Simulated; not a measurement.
The starting structures come from a database of crystals and need not be the phases stable at ambient conditions.

Given:

```yaml
crystal:
  lattice:
    - [5.53490, 0.00000, 0.00000]
    - [0.02511, 5.53484, 0.00000]
    - [2.75490, -2.76742, 3.90488]
  atoms:
    - { symbol: Sr, position: [0.25000, 0.25000, 0.50000] }
    - { symbol: Sr, position: [0.75000, 0.75000, 0.50000] }
    - { symbol: Ti, position: [0.00000, 0.00000, 0.00000] }
    - { symbol: Ti, position: [0.50000, 0.50000, 0.00000] }
    - { symbol: O, position: [0.22904, 0.77096, 0.04192] }
    - { symbol: O, position: [0.77096, 0.22904, 0.95808] }
    - { symbol: O, position: [0.72904, 0.27096, 0.50000] }
    - { symbol: O, position: [0.27096, 0.72904, 0.50000] }
    - { symbol: O, position: [0.25000, 0.25000, 0.00000] }
    - { symbol: O, position: [0.75000, 0.75000, 0.00000] }
```

Space group of this cell: I4/mcm. The cell is taken as given; by r2SCAN its mean pressure is -0.8 GPa.

Calculation: r2SCAN (plane waves, PAW).

The current runs along the normal of the first two printed vectors; no spin-orbit coupling. Scaled by the factor s: all lengths (ions clamped). Meshes 8×8×8 and 6×6 across the current in all rows.

```
s     mean pressure (GPa)  band gap (eV)
----  -------------------  -------------
0.98                 12.0           2.47
1.00                 -0.8           2.33
1.02                -10.5              ?
```

Question: Take the slope of the band gap against ln s from the two given rows, extrapolate to s = 1.02, and say what the run there gives.

Answer: Slope = (2.47 − 2.33) / ln 0.98 = -6.93 eV. The line gives 2.33 + (-6.93) × ln 1.02 = 2.19 eV. The run gives 2.18 eV, which agrees with the line within the rounding of the printed gaps.
